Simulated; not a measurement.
BeSe under load (space group I-4m2), PBEsol with spin-orbit coupling, rigid bands. Condition of this run: biaxial stress xx = yy = 1 GPa (compression positive) (the target of the relaxation). Band gap 2.25 eV, N_c = 1.30e19 cm⁻³ and N_v = 1.17e19 cm⁻³ at 300 K, conductivity masses along y (a = (0.00, 2.55, 2.58) Å; b = (2.55, 0.00, 2.58) Å; c = (2.55, 2.55, 0.00) Å) of 0.406 mₑ (electrons) and 0.563 mₑ (holes). Take k_BT = 0.02585 eV.

Problem. What built-in voltage has an abrupt junction with N_A = 1e17 and N_D = 1e18 cm⁻³, all dopants ionised?

Solution. V_bi = E_g/e − (k_BT/e) ln(N_c N_v/(N_A N_D)) = 2.25 − 0.02585 × 7.33 = 2.06 V, for the computed gap.

Problem. A film of it is 2 nm thick, with its normal along the direction named. Estimate the confinement energies in an infinite well.

Solution. ħ²π²/(2m t²) = 0.376 eV·nm²/(m/mₑ × t²) gives 232 meV for electrons and 167 meV for holes, so the gap would widen to about 2.65 eV. Finite barriers and nonparabolic bands lower this, and with several valleys or bands the heaviest mass along the normal sets the lowest level, not this average.

Problem. Find the intrinsic carrier density and the intrinsic Fermi level.

Solution. n_i = √(N_c N_v) exp(−E_g/2k_BT) = 1.23e19 × exp(−43.52) = 1.6e0 cm⁻³. The level lies (k_BT/2) ln(N_v/N_c) = -1 meV from mid-gap (positive towards the conduction band). Each 0.1 eV added to the gap lowers n_i by a factor of 6.9.

Rigid bands with the computed gap; masses take one relaxation time for all states.
